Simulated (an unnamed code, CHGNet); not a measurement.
For TiGe2 (Fddd, No. 70, 6 atoms in the cell; start mp-567889), the machine-learned potential CHGNet-r²SCAN (trained on r²SCAN data) gives:

| Quantity | Result |
|---|---|
| equilibrium volume per atom | 15.82 Å³/atom |
| enthalpy of formation | -0.484 eV/atom |

Task: What does r²SCAN+rVV10 (plane waves, PAW; the unnamed code) give for the same quantities?

Result: 
- equilibrium volume per atom: 15.67 Å³/atom (decreases by 0.9 %)
- formation enthalpy: -0.441 eV/atom (moves by +0.043 eV/atom)

Changes are worked out from the printed values.

Unless a cell is named, each level is at its own relaxed cell (CHGNet-r²SCAN 15.82, r²SCAN+rVV10 15.67 Å³/atom).

The crystal itself was run without spin with r²SCAN+rVV10; a magnetic state was not tried in these runs.

Caveats: the relaxation could not lower the start's symmetry, so the cell can be a saddle point above a distorted one (CHGNet-r²SCAN, r²SCAN+rVV10). The unnamed code's density-functional and Hartree–Fock values are scalar-relativistic unless marked +SOC, with PAW data made under PBE.

A start named mp-… is a Materials Project structure, which need not be a measured phase.
